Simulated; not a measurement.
Step by step: formation energy of the neutral V_C in Al4C3 (R-3m)

Subject: the formation energy of the neutral V_C in Al4C3 (R-3m). Reaction: Al4C3 (R-3m) → cell A + C (graphite).

A: the primitive cell of Al4C3 (R-3m), 7 sites, with one of its three C sites empty (amid 5 Al); spin state with PBE: run without spin.

Setting: static, neutral cells (PAW) whose structures rest at the PBE+D3(BJ) level. The program runs with its PAW set soft_1. Other levels take these structures. The lattices are those relaxed with PBE+D3(BJ), so at other levels the solids can be strained, which adds to the spread. Space groups of crystals are read within 0.01 Å. The cell is small for its defects, so this is an ordered compound on the host's lattice rather than an isolated defect. The value holds for the reservoirs listed; other chemical potentials shift it.

Total energies of the cells in eV, at zero smearing width. They compare only within one column; the weights balance every element.

```csv
cell,atoms,weight,r2SCAN+D4,LDA
A: Al4C3:V_C,6,+1,-2664.92145,-2536.61728
C (graphite),4,+1/4,-1006.95905,-971.93009
Al4C3 (R-3m),7,−1,-2918.96157,-2781.44145
```

r2SCAN+D4: (-2664.92145) + 1/4 × (-1006.95905) − (-2918.96157) = 2.300 eV.

LDA: (-2536.61728) + 1/4 × (-971.93009) − (-2781.44145) = 1.842 eV.

What follows from the r2SCAN+D4 value: The value above is the C-rich limit, with C (graphite) as reservoir. The host forms with -0.23 eV/atom at this level, so before it gives way to its other element Δμ(C) can go down to -0.23 × 7/3 = -0.54 eV (other compounds may narrow the range). The defect releases 1 C, so the C-poor limit is 2.30 + 1 × (-0.54) = 1.76 eV.

With a third of the C sites empty, these energies don't give the equilibrium share of isolated vacancies; that takes larger supercells.
